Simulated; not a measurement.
A calculation on antifluorite Na₂O returned lattice constant a 5.508 Å, bulk modulus 51.7 GPa, cohesive energy 2.81 eV/atom.

For reference: lattice constant a 5.55 Å (measured, room temperature, no zero-point or thermal correction; as tabulated in Shukla et al. (1998), arXiv:cond-mat/9803380); cohesive energy 3.05 ± 0.03 eV/atom (derived here from tabulated measurements, copied from a table, unchecked, brought to a static lattice with a Debye model, atoms in their spin–orbit ground levels; inputs from the CRC Handbook).

Which level of theory produced these numbers?
(A) PBE
(B) HSE06
(C) LDA
(D) r²SCAN

B, HSE06

The others give: LDA 5.405 Å, 57.1 GPa, 3.51 eV/atom; PBE 5.591 Å, 45.4 GPa, 2.96 eV/atom; r²SCAN 5.497 Å, 52.5 GPa, 3.02 eV/atom.

Unless a cell is named, each level is at its own relaxed cell (HSE06 13.93, LDA 13.16, PBE 14.56, r²SCAN 13.85 Å³/atom).

The program's density-functional and Hartree–Fock values are scalar-relativistic unless marked +SOC, with PAW data made under PBE.
